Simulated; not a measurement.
# Ga2O3: Ga on a O site (antisite)

Base system: a 20-atom supercell of Ga₂O₃ in the corundum structure (space group R-3c, No. 167; a = 5.0003 Å, c = 13.4487 Å (hexagonal axes)) at its relaxed geometry.

It is then changed as follows: one O atom is replaced by Ga, atoms relaxed at fixed cell, starting from a slightly rattled geometry.

Computed with DFT with PBEsol, PAW potentials and a 420 eV plane-wave cutoff, scalar-relativistic without spin-orbit coupling. Γ-centred 5×4×5 mesh, Fermi–Dirac width 0.01 eV.

The pressure goes from zero to 24.2 GPa and the gap of the supercell changes from 2.71 eV to zero. The total moment of the cell amounts to 0.0 μB and the largest displacement of a host atom from its site in the perfect cell is 0.61 Å. The shift of the substituted atom off its lattice site comes out as 0.77 Å.

Cost of the whole job for the changed cell (relaxation, final SCF and bands): roughly 40 core-minutes.

The cell is small, so the values are those of an ordered compound at a high defect concentration; dilute-limit values will differ. The mesh was chosen for an insulator and is coarse for the gapless case. Starting moments died away, wholly or in part, for Ga on a O site (antisite); another magnetic solution may exist. The defect cell was run spin-polarised and ends with 0.0 μB. It has an odd number of electrons, so without a moment it can't have a gap; a solution with a moment might have one.
